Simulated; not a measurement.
**KCl, response to strain**

Base system: KCl in the rock salt structure (space group Fm-3m, No. 225).

```xyz
2
Lattice="0.0000 3.1907 3.1907 3.1907 0.0000 3.1907 3.1907 3.1907 0.0000" Properties=species:S:1:pos:R:3 pbc="T T T"
K      0.0000     0.0000     0.0000
Cl     3.1907     3.1907     3.1907
```

Cartesian axes are those of the cell as printed.

Strains are applied to the cell and any free atomic positions relax; under biaxial strain the out-of-plane vector relaxes too.

Method: Kohn–Sham DFT with the PBE functional, run with PAW and 420 eV plane waves, no spin-orbit coupling.

Candidates:
(a) biaxial strain −1.67 %, plane normal [111], relaxed out of plane
(b) biaxial strain +0.83 %, plane normal [111], relaxed out of plane
(c) biaxial strain −2.08 %, plane normal [111], relaxed out of plane
(d) biaxial strain +1.67 %, plane normal [111], relaxed out of plane

Problem. Order them by out-of-plane strain, highest first.

Solution. (c) biaxial strain −2.08 %, plane normal [111], relaxed out of plane (+1.94 %), (a) biaxial strain −1.67 %, plane normal [111], relaxed out of plane (+1.56 %), (b) biaxial strain +0.83 %, plane normal [111], relaxed out of plane (-0.78 %), (d) biaxial strain +1.67 %, plane normal [111], relaxed out of plane (-1.59 %)

Stability against distortions was not tested.
